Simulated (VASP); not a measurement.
**SnO2: stress against strain**

SnO2 (rutile, P4_2/mnm, 12.615 Å³/atom and stress up to 0.16 GPa in the relaxed cell, c along z) under a strain ε along a (axis x), the other axes held. PBE in VASP (plane waves, PAW), 600 eV, 8×8×10 Γ-centred mesh, Gaussian smearing 0.05 eV; ions are relaxed, or left where forces stay under 0.02 eV/Å, within the symmetry of each cell. Against the start cell, which lies near the measured one, the relaxed cell differs by 5.6 % in volume and 1.6 % in c; the values below rest on it. Stress is positive for a compressed cell.

Here s stands for strain and y for stress xx.

```
strain (%)  stress xx (GPa)
----------  ---------------
-2.00                  4.11
-1.50                  3.09
0.00                  -0.16
1.50                  -3.19
2.00                  -4.15
3.00                      ?
```

The 5 complete rows are fitted with a straight line, y against s. Means: s 0, y -0.060. About the means, the sum of products is -25.940 and the sum of squares of s is 12.500; the slope is their ratio. Least squares gives y = -0.060 - 2.0752·s. Residuals (row less fit): 0.020, 0.037, -0.100, -0.017, 0.060; standard error 0.072 (degrees of freedom: 3). The slope gives the elastic constant C11 = 208 ± 2 GPa (± standard error of the fit, which holds the terms cut off).

Q: Predict the withheld y at s = 3.00 from the fit, and compare with the calculation.

A: y = -0.060 - 2.0752 × 3.0 = -6.286 GPa. The calculation gives -5.98 GPa, 0.306 GPa above the prediction (3.0 % of the range of y in the table). The row lies outside the fitted rows, so this is an extrapolation. From the scatter of the fitted rows alone, a prediction at this place has a standard error of 0.100 GPa, so the miss is 3.1 times that.

A polynomial of degree 2 through the 8 other runs of the series gives -6.01 there, so most of the miss is curvature that the fit leaves out. Rows are the converged runs of the series near zero and its far end, less any whose ions stayed unrelaxed beside relaxed ones; series whose fitted rows scatter by over a few per cent of the range, as at a crossing or softening among them, aren't shown in this form. Most that stay on the fit to the last digits aren't either.
